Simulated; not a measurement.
Consider this model of amorphous B32N32C4. The frame is taken from the quench, at a set temperature of 300 K (mean kinetic temperature of the stretch 390 K), run with the CHGNet potential and a short-range wall. N atoms were pushed apart under 1.9 Å during the dynamics, to hinder bonds among them. The volume is set by the preparation, not predicted. It is a model cell: composition and starting density were chosen by hand, and all elements were melted together. Levels lie close to the Fermi energy in this frame, and no moments were tried. The stretch lasted under a few ps.

```
CELL_PARAMETERS angstrom
      8.85962     0.00000     0.00000
      0.00000     8.85962     0.00000
      0.00000     0.00000     8.85962
ATOMIC_POSITIONS crystal
  B  0.42649 0.98946 0.37198
  B  0.06388 0.76569 0.66234
  B  0.11809 0.85381 0.18749
  B  0.68689 0.37300 0.68521
  B  0.83526 0.00829 0.92428
  B  0.98446 0.98754 0.45801
  B  0.09349 0.97600 0.97518
  B  0.37891 0.21212 0.25591
  B  0.19309 0.57877 0.20166
  B  0.19609 0.12647 0.44628
  B  0.36066 0.70632 0.72128
  B  0.71798 0.54260 0.07766
  B  0.54061 0.97327 0.89837
  B  0.58971 0.80864 0.52012
  B  0.35991 0.93784 0.10984
  B  0.86011 0.82615 0.47002
  B  0.94473 0.23504 0.59084
  B  0.80432 0.23130 0.10326
  B  0.98763 0.60579 0.09806
  B  0.69488 0.01835 0.33321
  B  0.15772 0.42383 0.93449
  B  0.28891 0.17351 0.88506
  B  0.24080 0.40223 0.39322
  B  0.00418 0.21715 0.90201
  B  0.45769 0.48851 0.18875
  B  0.41309 0.43872 0.81831
  B  0.30854 0.87060 0.58569
  B  0.80036 0.66201 0.66477
  B  0.48772 0.68849 0.98610
  B  0.91922 0.73744 0.90987
  B  0.94495 0.47074 0.73260
  B  0.63376 0.28976 0.18600
  N  0.29389 0.35220 0.89387
  N  0.47729 0.86062 0.99539
  N  0.77200 0.50428 0.70353
  N  0.73684 0.73391 0.52832
  N  0.53129 0.34141 0.74317
  N  0.01447 0.38057 0.85104
  N  0.85417 0.62273 0.01270
  N  0.04322 0.12502 0.49801
  N  0.14011 0.11089 0.88963
  N  0.57094 0.93312 0.40165
  N  0.69446 0.99379 0.83977
  N  0.21709 0.77942 0.69355
  N  0.27905 0.24403 0.37248
  N  0.05876 0.70929 0.21717
  N  0.41564 0.05135 0.21129
  N  0.55868 0.60006 0.11525
  N  0.12501 0.51612 0.06647
  N  0.48178 0.33138 0.19879
  N  0.71241 0.15095 0.22177
  N  0.94814 0.89921 0.95625
  N  0.45277 0.79632 0.60284
  N  0.94664 0.68822 0.74731
  N  0.43942 0.10220 0.84778
  N  0.20034 0.92930 0.08705
  N  0.29660 0.99392 0.48010
  N  0.00752 0.84684 0.53665
  N  0.11534 0.44404 0.48439
  N  0.73968 0.38287 0.09508
  N  0.88406 0.15925 0.98406
  N  0.84448 0.96161 0.37869
  N  0.43594 0.60857 0.84227
  N  0.32028 0.52799 0.29369
  C  0.68590 0.13121 0.74103
  C  0.78424 0.22678 0.66484
  C  0.01958 0.40155 0.57961
  C  0.53862 0.19067 0.76322
```

Computed with PBE, scalar-relativistic without spin-orbit coupling (plane waves to 420 eV, PAW). Sampling: the zone centre alone; Fermi-Dirac width 0.02 eV; no spin polarisation. One k-point is coarse where levels lie close to the Fermi energy, as here: forces can move by some tenths of an eV/Å on a denser mesh.

Q: What static pressure (without the ions' kinetic part) does the frame have on this sampling and cutoff?

A: -1.68 GPa

Q: Give the DFT forces beside those of the CHGNet potential, and the mean absolute difference of the components.

A: 
| atom | Fx | Fy | Fz | Fx CHGNet | Fy CHGNet | Fz CHGNet |
|---|---|---|---|---|---|---|
| B1 | -0.91 | 0.25 | -0.59 | -0.59 | 0.18 | -0.26 |
| B2 | -0.92 | 1.01 | -0.75 | -0.71 | 0.53 | -0.55 |
| B3 | -2.05 | -4.88 | 1.39 | -1.20 | -2.13 | 1.07 |
| B4 | 0.57 | 0.21 | 0.27 | 0.83 | 0.26 | 0.22 |
| B5 | -0.01 | 0.60 | 1.04 | -0.04 | 0.36 | 0.51 |
| B6 | -1.06 | -0.65 | 0.51 | -1.21 | -0.95 | 0.00 |
| B7 | 0.61 | 0.82 | -1.74 | 0.46 | 0.59 | -0.91 |
| B8 | 1.90 | -1.01 | -1.28 | 1.24 | -0.50 | -1.27 |
| B9 | 0.32 | 0.50 | 0.70 | -0.73 | 0.89 | 0.28 |
| B10 | 0.28 | -0.94 | 1.66 | 0.31 | -0.36 | 1.02 |
| B11 | 2.88 | 0.40 | 0.55 | 2.21 | -0.55 | 0.84 |
| B12 | -0.27 | -0.64 | -1.10 | -0.28 | -0.41 | -0.18 |
| B13 | -0.93 | -0.07 | 0.08 | -0.71 | -0.24 | 0.28 |
| B14 | 0.07 | 1.36 | -1.11 | -0.45 | 1.29 | -1.00 |
| B15 | 3.62 | 1.15 | -1.56 | 1.79 | 0.69 | -1.22 |
| B16 | -1.89 | -0.05 | 0.46 | -0.66 | 0.57 | -0.36 |
| B17 | -0.04 | -0.04 | -1.74 | -0.43 | 0.25 | -0.32 |
| B18 | 0.32 | -0.75 | -0.52 | -0.94 | -0.22 | 0.17 |
| B19 | 1.71 | 0.45 | 0.23 | 1.19 | 0.14 | 0.33 |
| B20 | 2.59 | 0.37 | -1.27 | 1.84 | 0.38 | -0.69 |
| B21 | -3.06 | 0.08 | 0.24 | -1.56 | 0.29 | 0.40 |
| B22 | 1.02 | 1.90 | -1.16 | 0.25 | 1.60 | -0.35 |
| B23 | -0.80 | 1.22 | -0.68 | 0.43 | 0.82 | -0.72 |
| B24 | 1.57 | 2.28 | -2.08 | 1.23 | 1.39 | -0.93 |
| B25 | -1.57 | 0.83 | 1.88 | -0.92 | 0.63 | 1.17 |
| B26 | 1.59 | -1.00 | 1.01 | 0.61 | -0.07 | 0.59 |
| B27 | 0.49 | 0.77 | -0.90 | 0.59 | 0.73 | -0.74 |
| B28 | -1.50 | -3.35 | -0.30 | -0.54 | -1.54 | -0.13 |
| B29 | 0.08 | 0.38 | -0.98 | 0.10 | 0.34 | -0.21 |
| B30 | -1.36 | -0.25 | -0.63 | -0.28 | -0.28 | -0.10 |
| B31 | -0.84 | 0.73 | -1.12 | -0.84 | -0.34 | -0.34 |
| B32 | -0.93 | -0.14 | -0.15 | 0.76 | -0.41 | -0.50 |
| N33 | 1.99 | -1.43 | -1.16 | 1.31 | -1.29 | -0.69 |
| N34 | -1.56 | -1.34 | 1.25 | -0.80 | -0.31 | 0.31 |
| N35 | 1.01 | 2.25 | -0.08 | 0.16 | 0.37 | -0.17 |
| N36 | 0.52 | 1.00 | 1.48 | 0.43 | 0.30 | 1.02 |
| N37 | -0.93 | 2.51 | -0.65 | -0.57 | 1.11 | -0.10 |
| N38 | 2.00 | -1.29 | 2.44 | 0.85 | -0.52 | 1.05 |
| N39 | -1.39 | 1.16 | 0.53 | -1.24 | 0.64 | 0.48 |
| N40 | 0.20 | 3.14 | 1.34 | 0.49 | 1.65 | 0.44 |
| N41 | -0.88 | 0.06 | 0.87 | -0.66 | 0.15 | 0.31 |
| N42 | 1.41 | -0.27 | 0.48 | 0.94 | -0.28 | 0.45 |
| N43 | -0.13 | 0.73 | -0.98 | 0.23 | 0.70 | -0.31 |
| N44 | 1.49 | 0.20 | 0.12 | 0.56 | 0.02 | 0.16 |
| N45 | -0.42 | 1.43 | 0.27 | -0.82 | 0.87 | 0.28 |
| N46 | 1.41 | 0.42 | 0.10 | 1.34 | -0.52 | -0.12 |
| N47 | -1.22 | 1.37 | 1.87 | -0.87 | 0.53 | 0.91 |
| N48 | 0.12 | -0.64 | -1.32 | -0.08 | -0.39 | -0.97 |
| N49 | 0.04 | 0.15 | 0.19 | 0.16 | -0.39 | -0.12 |
| N50 | -0.10 | -1.36 | 0.17 | 0.22 | -0.77 | 0.13 |
| N51 | -0.13 | 0.61 | 0.34 | 0.00 | -0.45 | 0.54 |
| N52 | 0.61 | -1.43 | -0.55 | 0.42 | -0.89 | -0.46 |
| N53 | -0.81 | -2.29 | 1.84 | -0.27 | -1.26 | 1.02 |
| N54 | 0.60 | -0.38 | 1.25 | 0.26 | 0.13 | 0.70 |
| N55 | 0.00 | 0.61 | -0.19 | 0.13 | 0.34 | -0.08 |
| N56 | -0.41 | -0.17 | -0.28 | -0.26 | -0.19 | -0.25 |
| N57 | 0.23 | -0.31 | -1.41 | 0.08 | -0.18 | -0.44 |
| N58 | -0.49 | -0.96 | -1.21 | 0.09 | -0.61 | -0.04 |
| N59 | 2.35 | 1.43 | -0.95 | -0.47 | 0.17 | 0.64 |
| N60 | 0.13 | -0.53 | 2.30 | 0.29 | -0.11 | 0.98 |
| N61 | -1.46 | -1.27 | 0.13 | -0.78 | -0.68 | 0.53 |
| N62 | -0.60 | -1.28 | -0.57 | -0.81 | -0.12 | -0.45 |
| N63 | -1.33 | 0.48 | 0.19 | -1.09 | 0.29 | -0.51 |
| N64 | -1.06 | 0.05 | -1.62 | -1.20 | -0.31 | -0.55 |
| C65 | -1.89 | -1.84 | 1.06 | -0.28 | -0.93 | -0.01 |
| C66 | 0.85 | -0.55 | -0.83 | 0.12 | -0.53 | -0.30 |
| C67 | -1.96 | -0.72 | 1.80 | 0.52 | -0.01 | -0.95 |
| C68 | 0.37 | -1.09 | 1.41 | -0.09 | -0.46 | 0.46 |
(forces in eV/Å)
Mean absolute difference 0.566 eV/Å against an r.m.s. DFT component of 1.24 eV/Å.
